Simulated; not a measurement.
The parent structure is InP in the zinc blende structure (space group F-43m, No. 216; a = 5.878 Å). Axes: x, y, z lie along the cube axes.

The values are results of plane-wave PAW DFT at the PBEsol level (unnamed code 420 eV), spin-orbit coupling left out, not measurements.

Strains are applied to the cell and any free atomic positions relax.

One change was made to it. Results:

| quantity | base | after |
|---|---|---|
| band gap | 0.57 eV | 0.36 eV |
| energy relative to the base (free energy F) | 0 meV/atom | +6.6 meV/atom |
| valence-band top at Γ (three highest levels, from the VBM) | 0.00, 0.00, 0.00 eV | 0.00, 0.00, -0.14 eV |

**Question.** Which of these changes matches the shifts?
(A) uniaxial strain ε_zz = −1.00 %
(B) uniaxial strain ε_zz = +3.00 %
(C) uniaxial strain ε_zz = −2.50 %
(D) uniaxial strain ε_zz = −0.50 %
(E) uniaxial strain ε_zz = +1.50 %

**Answer.** B, uniaxial strain ε_zz = +3.00 %. For comparison, the band gap in the other runs: uniaxial strain ε_zz = +1.50 % gives 0.46 eV; uniaxial strain ε_zz = −0.50 % gives 0.58 eV; uniaxial strain ε_zz = −1.00 % gives 0.59 eV; uniaxial strain ε_zz = −2.50 % gives 0.62 eV.

No phonon test of stability was made.
